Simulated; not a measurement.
Sc-slab (1×1) on WSe2 (1×1), started at antiparallel, shifted by (2/3,1/3) (WSe2 trigonal-prismatic (1H); facing atoms over hollows or bridges; layers strained to one cell); the local minimum reached from a spacing of 2.9 Å, and another start can end elsewhere…

The numbers are results of PBE+D3(BJ) (plane waves to 420 eV, PAW), not measurements. No spin–orbit coupling; with elements this heavy it can move edges by tenths of an eV. Its k-point mesh 15×15×1, Fermi–Dirac width 0.05 eV. A dipole correction is on.

| Quantity | Value |
|---|---|
| gap between facing atomic planes | 2.00 Å |
| step of the vacuum level across the stack (top less bottom) | -0.28 eV |
| in-plane strain of Sc-slab against the same thin slab relaxed alone | +1.5 % |
| interaction energy of the frozen layers | -140.8 meV/Å² |
| interaction energy without the D3 term at this geometry | -81.5 meV/Å² |
| work functions of the lower and upper faces | 3.77 and 3.50 eV |
| estimate of the barrier from a rigid shift of the sheet's edges | withheld, since binding this strong or this close can mix the sheet's bands with the metal's |
| work function of the free Sc-slab face | 3.53 eV |
| electron barrier by the Schottky–Mott rule, from the layers frozen as in the stack | 0.06 eV |

```xyz
7
Lattice="3.2855 0.0000 0.0000 -1.6427 2.8453 0.0000 0.0000 0.0000 31.9100" Properties=species:S:1:pos:R:3 pbc="T T T"
Se     1.6427     0.9484     9.4743
W      0.0000     1.8969    11.1518
Se     1.6427     0.9484    12.9191
Sc     0.0000     1.8969    14.9186
Sc     0.0000     0.0000    17.4424
Sc     0.0000     1.8969    19.9950
Sc     0.0000     0.0000    22.4789
```
